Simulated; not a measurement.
Input for CdSe 3C with extrinsic stacking, 10 layers (in a parent form that need not be the stable one):

Input:
```yaml
crystal:
  lattice:
    - [4.381227134, 0.000000031, -0.000000022]
    - [-2.19061359, 3.794253982, -0.000000008]
    - [-0.000000179, -0.000000179, 35.772569432]
  atoms:
    - { symbol: Cd, position: [0.0, 0.0, 0.0] }
    - { symbol: Se, position: [0.0, 0.0, 0.075] }
    - { symbol: Cd, position: [0.3333333, 0.6666667, 0.1] }
    - { symbol: Se, position: [0.3333333, 0.6666667, 0.175] }
    - { symbol: Cd, position: [0.6666667, 1.3333333, 0.2] }
    - { symbol: Se, position: [0.6666667, 1.3333333, 0.275] }
    - { symbol: Cd, position: [0.0, 0.0, 0.3] }
    - { symbol: Se, position: [0.0, 0.0, 0.375] }
    - { symbol: Cd, position: [0.3333333, 0.6666667, 0.4] }
    - { symbol: Se, position: [0.3333333, 0.6666667, 0.475] }
    - { symbol: Cd, position: [0.6666667, 1.3333333, 0.5] }
    - { symbol: Se, position: [0.6666667, 1.3333333, 0.575] }
    - { symbol: Cd, position: [0.0, 0.0, 0.6] }
    - { symbol: Se, position: [0.0, 0.0, 0.675] }
    - { symbol: Cd, position: [0.3333333, 0.6666667, 0.7] }
    - { symbol: Se, position: [0.3333333, 0.6666667, 0.775] }
    - { symbol: Cd, position: [0.6666667, 1.3333333, 0.8] }
    - { symbol: Se, position: [0.6666667, 1.3333333, 0.875] }
    - { symbol: Cd, position: [0.3333333, 0.6666667, 0.9] }
    - { symbol: Se, position: [0.3333333, 0.6666667, 0.975] }
basis:
  ecutwfc: 420
  ecutrho_ratio: 4
  xc_grid: 2
kpoints:
  mp_grid: { grid: [9, 9, 2] }
hamiltonian:
  xc: pbe
  dispersion: none
  pseudopotentials: { kind: paw }
scf:
  n_extra_bands: 24
  occupations: { method: fermi_dirac, width: 0.01 }
output:
  forces: true
  stress: true
  eigenstates:
    kpoints:
      - [0, 0, 0]
      - [0.5, 0, 0]
      - [0.5, 0, 0.5]
    e_range: [-4.0, 6.0]
    localisation: true
relax:
  f_tol: 0.01
  max_steps: 60
  cell: { fix: [a, b, gamma], stress_tol: 0.03 }
```

Level of theory: PBE (plane waves to 420 eV, PAW). No spin–orbit coupling. Its k-point mesh 9×9×2, Fermi–Dirac width 0.01 eV.

**Question.** Write the closing report of this run, without the band table and long remarks, to eight decimals at most.

**Answer.** 
```
SCF converged after 5 iterations
Free energy (F): -137247.963603 eV
Harris-Foulkes:  -137247.963603 eV  (|F-HF|=1.16e-10)
Internal energy: -137247.963603 eV  (E = F + TS)
E sigma→0 (E₀):  -137247.963603 eV
Fermi energy:    6.957920 eV
--- Per-component energies (eV) ---
  E_band       = -9134.548454
  E_kinetic    = 6227.799166
  E_local      = -65066.260941  (includes V_loc(G=0)·N_el)
  E_nonlocal   = -5621.479476
  E_hartree    = 30867.111055
  E_xc         = -2805.190975
  E_vxc        = -3192.075374  (∫ρ·V_xc dr)
  E_paw        = -59949.007038  (= ΣΔE_a)
  E_vpaw       = -3216.747415  (= ΣTr[D̂ρ^β])
  E_aug_tail   = -0.006134  (compensation charges beyond the density's cutoff)
  E_ewald      = -40900.929260
  E_smearing   = 0.000000  (= −TS)
  E_closure    = 0.000000  (closes the sum)
  Σ components = -137247.963603   (vs F -137247.963603, Δ=0.00e0)
--- Forces (eV/Å), atoms counted from 1 ---
  atom   1  Cd    0.00000000    0.00000000    -0.00060970
  atom   2  Se     0.00000000     0.00000000     0.00017519
  atom   3  Cd    0.00000000    0.00000000    -0.00074411
  atom   4  Se     0.00000000     0.00000000     0.00093450
  atom   5  Cd    0.00000000    0.00000000    -0.00070582
  atom   6  Se     0.00000000     0.00000000     0.00070688
  atom   7  Cd    0.00000000    0.00000000    -0.00072894
  atom   8  Se     0.00000000     0.00000000     0.00072821
  atom   9  Cd    0.00000000    0.00000000    -0.00073692
  atom  10  Se     0.00000000     0.00000000     0.00072383
  atom  11  Cd    0.00000000    0.00000000    -0.00074799
  atom  12  Se     0.00000000     0.00000000     0.00074180
  atom  13  Cd    0.00000000    0.00000000    -0.00076156
  atom  14  Se     0.00000000     0.00000000     0.00072639
  atom  15  Cd    0.00000000    0.00000000    -0.00075448
  atom  16  Se     0.00000000     0.00000000     0.00104926
  atom  17  Cd    0.00000000    0.00000000    -0.00065274
  atom  18  Se     0.00000000     0.00000000     0.00017988
  atom  19  Cd    0.00000000    0.00000000    -0.00075710
  atom  20  Se     0.00000000     0.00000000     0.00122437
  max |Σ_I F_I| component: 9.04e-6 eV/Å
--- Stress (GPa, compression-positive) ---
        0.004681       0.000000      0.000000
        0.000000       0.004681      0.000000
       0.000000      0.000000       0.002449
  P = ⅓ Tr σ = 0.0039 GPa (0.039 kbar)
--- Relaxed structure (3 steps of the walk, 3 accepted, 1 SCFs on fresh bases) ---
  F+E_penalty+E_count = -137247.96360272 eV   max|allowed force component| = 1.225e-3 eV/Å   (the final SCF, on the basis selected at the relaxed cell)
  cell:  # Å, volume = 594.6980 Å³
    - [4.38122713, 2.87790561e-8, 0.0]
    - [-2.19061359, 3.79425398, 0.0]
    - [0.0, 0.0, 35.77456119]
  atoms:
    - { symbol: Cd, position: [0.0, 0.0, 4.35529604e-5] }
    - { symbol: Se, position: [0.0, 0.0, 0.07510438] }
    - { symbol: Cd, position: [0.33333333, 0.66666667, 0.10001357] }
    - { symbol: Se, position: [0.33333333, 0.66666667, 0.17501858] }
    - { symbol: Cd, position: [0.66666667, 1.33333333, 0.19999938] }
    - { symbol: Se, position: [0.66666667, 1.33333333, 0.27501082] }
    - { symbol: Cd, position: [0.0, 0.0, 0.29999011] }
    - { symbol: Se, position: [0.0, 0.0, 0.37500173] }
    - { symbol: Cd, position: [0.33333333, 0.66666667, 0.39998071] }
    - { symbol: Se, position: [0.33333333, 0.66666667, 0.47499237] }
    - { symbol: Cd, position: [0.66666667, 1.33333333, 0.49997122] }
    - { symbol: Se, position: [0.66666667, 1.33333333, 0.57498276] }
    - { symbol: Cd, position: [0.0, 0.0, 0.59996181] }
    - { symbol: Se, position: [0.0, 0.0, 0.67497320] }
    - { symbol: Cd, position: [0.33333333, 0.66666667, 0.69994725] }
    - { symbol: Se, position: [0.33333333, 0.66666667, 0.77495493] }
    - { symbol: Cd, position: [0.66666667, 1.33333333, 0.80001539] }
    - { symbol: Se, position: [0.66666667, 1.33333333, 0.87507644] }
    - { symbol: Cd, position: [0.33333333, 0.66666667, 0.89998035] }
    - { symbol: Se, position: [0.33333333, 0.66666667, 0.97498142] }
```

Cost: very roughly 19 core-minutes.
